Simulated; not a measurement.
Phonon-limited resistivity of SrPd$_{2}$ (Fd-3m) against temperature in μΩ·cm, PBEsol, DFPT electron-phonon coupling, linearised Boltzmann equation, harmonic crystal at a fixed cell.

| T | ρ |
|---|---|
| 50 K | 2.0 |
| 77 K | 4.6 |
| 100 K | … |
| 150 K | 11.4 |
| 200 K | 15.7 |
| 250 K | 19.9 |
| 273 K | 22 |
| 300 K | 24 |
| 350 K | 28 |
| 400 K | … |
| 500 K | … |
| 600 K | 47 |
| 800 K | 61 |

### Question
Fill in the missing entries.

### Answer

- 100 K, ρ: 6.8
- 400 K, ρ: 32
- 500 K, ρ: 40

A metal at this level (no band gap). Only scattering by harmonic phonons is included (no impurities, grain boundaries, electron-electron scattering or thermal expansion). Spin-orbit coupling is left out. Halving the electron mesh (20x20x20) moves the resistivity by up to 4 %. Smearing 0.20 eV; phonons on a 3x3x3 q mesh, which this run doesn't test and which matters most at low temperature.

Formula and space group known from diffraction (Crystallography Open Database), not checked to be the room-temperature form: SrPd2 (Fd-3m).
